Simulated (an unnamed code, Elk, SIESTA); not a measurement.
## One structure in several programs: BaZrO3 (Pm-3m, 5 atoms in the cell)

Self-consistent single point.

```
BaZrO3
1.0
    4.21239     0.00000     0.00000
    0.00000     4.21239     0.00000
    0.00000     0.00000     4.21239
Ba Zr O
1 1 3
Cartesian
  0.00000   0.00000   0.00000
  2.10620   2.10620   2.10620
  2.10620   0.00000   2.10620
  0.00000   2.10620   2.10620
  2.10620   2.10620   0.00000
```

Shared settings, as the unnamed code writes them: kpoints.mp_grid.grid = 8 8 8; magnetization.spin_orbit = true; scf.occupations.method = fermi_dirac; scf.occupations.width = 0.05 eV. Potentials and cutoffs stand in the table.

```tsv
code	model	pressure (GPa)	gap on the mesh (eV)	cutoff
Elk	PBEsol, spin-orbit coupling in second variation, all-electron FP-LAPW, Elk's shipped species files, default APW+lo basis	–	3.077	rgkmax 7
unnamed code	PBEsol with spin-orbit coupling, PAW files made with PBE	-3.52	3.101	default
SIESTA	GGA PBEsol with spin-orbit coupling, numerical atomic orbitals DZP, PseudoDojo PBEsol fully relativistic norm-conserving potentials (rewritten from UPF to PSML)	–	3.013	grid 300 Ry
```

A dash marks a value that a program does not give, or that is left out as unsure.

Gaps are read on the mesh.

The spread over the programs that give each value: gap on the mesh within 0.088 eV.

SIESTA uses small atom-centred bases, whose incompleteness enters pressures, forces and empty levels differently from a plane-wave cutoff. Elk treats all electrons, but the usual bases taken here (sphere radii, linearisation, local orbitals, empty states) were not tested for convergence, so the values are no reference for the others.

The starting cell comes from a database of computed structures (which also holds hypothetical and non-ambient phases and stackings), without a prior relaxation at this level.

Keys are those of the unnamed code.
